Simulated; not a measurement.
Base system: ScCuO₂ (space group P6_3/mmc, No. 194; a = 3.2029 Å, c = 11.2843 Å). Axes: x lies along a and z along c of the hexagonal cell.

Level of theory: PBEsol, PAW, 420 eV (no spin-orbit coupling).

The change: the cell is compressed by 1.50 % along z with no lateral relaxation, atoms relaxed at fixed cell.

### Question
Predict the stress tensor and what it implies for the stiffness.

### Answer
Stress of the strained cell less that of the base (GPa, compression positive):
```
   1.75    0.00    0.00
   0.00    1.75    0.00
   0.00    0.00    6.08
```

Then −Δσ_ii/ε with ε = -0.0150 gives secant stiffness values (nonlinear terms included at this strain): C33 ≈ 406 GPa, C13 ≈ 117 GPa and C23 ≈ 117 GPa.

Whether these cells are dynamically stable was not tested. No Hubbard U is applied. All final runs are without spin polarisation.
